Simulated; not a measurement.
# Point defects in BaZrO3

Consider a 20-atom supercell of BaZrO3 in the cubic perovskite structure (space group Pm-3m, No. 221; a = 4.2050 Å) at its relaxed geometry.

One neutral defect a cell, atoms relaxed at fixed cell.

All numbers come from r2SCAN (PAW; 500 eV plane waves; no spin-orbit coupling).

```json
[
 {"variant": "perfect supercell", "largest displacement of a host atom from its site in the perfect cell": "–", "gap of the supercell": "3.73 eV", "total moment of the cell": "–"},
 {"variant": "Li interstitial (started 2.10 Å from the nearest host atom), symmetric start", "largest displacement of a host atom from its site in the perfect cell": "0.34 Å", "gap of the supercell": "zero", "total moment of the cell": "0.4 μB"},
 {"variant": "S on a O site, symmetric start", "largest displacement of a host atom from its site in the perfect cell": "0.19 Å", "gap of the supercell": "3.11 eV", "total moment of the cell": "0.0 μB"},
 {"variant": "O on a Zr site (antisite), symmetric start", "largest displacement of a host atom from its site in the perfect cell": "0.07 Å", "gap of the supercell": "zero", "total moment of the cell": "0.0 μB"},
 {"variant": "Se on a O site, symmetric start", "largest displacement of a host atom from its site in the perfect cell": "0.22 Å", "gap of the supercell": "2.92 eV", "total moment of the cell": "0.0 μB"},
 {"variant": "Na on a Ba site", "largest displacement of a host atom from its site in the perfect cell": "[?]", "gap of the supercell": "zero", "total moment of the cell": "[?]"}
]
```

Task: What belongs in the blanks?

Result: 
- Na on a Ba site, largest displacement of a host atom from its site in the perfect cell: 0.08 Å
- Na on a Ba site, total moment of the cell: 1.0 μB

Other magnetic orders, which the real material may have, were not ruled out. The cell is small, so the values are those of an ordered compound at a high defect concentration; dilute-limit values will differ. The mesh was chosen for an insulator and is coarse for the three gapless cases, whose moments may shift on a denser one. Defects with a symmetric start kept the site's symmetry and may sit on a saddle; the others started slightly shaken. The cells with S on a O site, O on a Zr site (antisite) and Se on a O site ended without a moment, and the one with the Li interstitial ended with a fractional moment.
